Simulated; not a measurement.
Starting structure for a constructed model of the (0001) surface of 4H silicon carbide, Si-terminated, (√3x√3)R30° Si adatom at T4 (bottom of the slab: 3 H on 3 bottom sites).

```yaml
crystal:
  lattice:
    - [4.64113, 2.67956, 0.00000]
    - [-4.64113, 2.67956, 0.00000]
    - [0.00000, 0.00000, 27.00000]
  atoms:
    - { symbol: C, position: [0.00000, 0.00000, 0.34110] }
    - { symbol: C, position: [0.33333, 0.66667, 0.34110] }
    - { symbol: C, position: [0.66667, 0.33333, 0.34110] }
    - { symbol: Si, position: [0.00000, 0.33333, 0.36458] }
    - { symbol: Si, position: [0.33333, 0.00000, 0.36458] }
    - { symbol: Si, position: [0.66667, 0.66667, 0.36458] }
    - { symbol: C, position: [0.00000, 0.33333, 0.43513] }
    - { symbol: C, position: [0.33333, 0.00000, 0.43513] }
    - { symbol: C, position: [0.66667, 0.66667, 0.43513] }
    - { symbol: Si, position: [0.00000, 0.00000, 0.45835] }
    - { symbol: Si, position: [0.33333, 0.66667, 0.45835] }
    - { symbol: Si, position: [0.66667, 0.33333, 0.45835] }
    - { symbol: C, position: [0.00000, 0.00000, 0.52867] }
    - { symbol: C, position: [0.33333, 0.66667, 0.52867] }
    - { symbol: C, position: [0.66667, 0.33333, 0.52867] }
    - { symbol: Si, position: [0.00000, 0.66667, 0.55216] }
    - { symbol: Si, position: [0.33333, 0.33333, 0.55216] }
    - { symbol: Si, position: [0.66667, 0.00000, 0.55216] }
    - { symbol: C, position: [0.00000, 0.66667, 0.62270] }
    - { symbol: C, position: [0.33333, 0.33333, 0.62270] }
    - { symbol: C, position: [0.66667, 0.00000, 0.62270] }
    - { symbol: Si, position: [0.00000, 0.00000, 0.64593] }
    - { symbol: Si, position: [0.33333, 0.66667, 0.64593] }
    - { symbol: Si, position: [0.66667, 0.33333, 0.64593] }
    - { symbol: H, position: [0.00000, 0.00000, 0.29924] }
    - { symbol: H, position: [0.33333, 0.66667, 0.29924] }
    - { symbol: H, position: [0.66667, 0.33333, 0.29924] }
    - { symbol: Si, position: [0.00000, 0.66667, 0.70076] }
```

Level of theory: PBE (plane waves to 420 eV, PAW).

Model: 28-atom slab, 10.8 Å thick at the start with caps and adatoms (thin: gaps and levels are the slab's own), 6x6x1 mesh, Fermi-Dirac 0.025 eV, dipole correction, 6 atoms held, the rest relaxed; symmetry of the start imposed; spin-polarised, no spin-orbit, no U. Held atoms (counted from 1): 1, 2, 3, 4, 5, 6.

Task: Which atoms move most when this structure relaxes, how far, and what energy is gained?

Result: the energy falls by 0.75 eV. In PBE it is, or lies within 0.01 eV a 1x1 cell of, the lowest of the 2 structures of its composition computed so far; subsurface sites and larger cells were not tried. Moves over a fifth of the largest (Å, atoms counted from 1):

```
atom     Δx     Δy     Δz
----  -----  -----  -----
Si28   0.00   0.00   0.32
C19    0.00   0.00  -0.17
C20    0.00   0.00   0.11
C21    0.00   0.00   0.11
Si16   0.00   0.00  -0.09
Si22   0.08  -0.04   0.04
Si23  -0.08  -0.04   0.04
Si24   0.00   0.09   0.04
```

Path of the relaxation:

```tsv
step	E − E_final (eV)
1	0.749
2	0.425
3	0.032
4	0.012
5	0.001
6	0.000
```
